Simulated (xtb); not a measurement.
xtb 6.7.1, GFN2-xTB: Al(All)(Me)(NMe2) (C=C[CH2][Al]([CH3])[N](C)C), 22 atoms. The geometry is a generated start, not checked to be a minimum at this level.

```yaml
method: GFN2-xTB
"--acc": 1 (default)
"--etemp (K)": 300 (default)
detailed input (--input): "none: ANC optimiser, Lindh (1995) Hessian, microcycle=20, maxdispl=1.0, hlow=0.01 (default)"
basis_functions: 52
valence_electrons: 46
```

```xyz
22

Al    -0.1875     0.2839     0.0282
C      0.3016    -1.0836    -1.3829
C     -0.0202    -0.5592    -2.7335
C      0.8570    -0.0239    -3.5712
H     -0.2490    -2.0153    -1.1983
H      1.3708    -1.3222    -1.3185
H     -1.0637    -0.6146    -3.0240
H      1.9038     0.0494    -3.3200
H      0.5679     0.3560    -4.5365
C     -0.8249     2.1142    -0.4230
H     -0.4910     2.3957    -1.4272
H     -0.4639     2.8831     0.2676
H     -1.9174     2.1864    -0.4277
N     -0.0315    -0.2594     1.7417
C      0.6649    -1.4580     2.1725
C     -0.6237     0.4537     2.8570
H      1.4798    -1.2131     2.8658
H     -0.0121    -2.1539     2.6822
H      1.0887    -1.9552     1.2999
H     -1.3763    -0.1592     3.3678
H      0.1345     0.7388     3.5946
H     -1.1078     1.3564     2.4855
```

The structure is relaxed from this start with --opt LEVEL for the levels crude, sloppy, loose, lax, normal, tight, vtight, extreme, once each. Up to the end of the extreme run atoms move by at most 0.32 Å along an axis.

Problem. Which level is enough to come within 1 meV of the tightest end point?

Solution. normal: 14 cycles against 44, ending 0.34 meV above.

| level | cycles | energy above the extreme run (meV) | gradient norm (eV/Å) |
|---|---|---|---|
| crude | 1 | 9.0 | 0.11 |
| sloppy | 1 | 9.0 | 0.11 |
| loose | 1 | 9.0 | 0.11 |
| lax | 1 | 9.0 | 0.11 |
| normal | 14 | 0.34 | 0.029 |
| tight | 15 | 0.32 | 0.027 |
| vtight | 43 | under 0.01 | 0.0011 |
| extreme | 44 | — | 0.00087 |
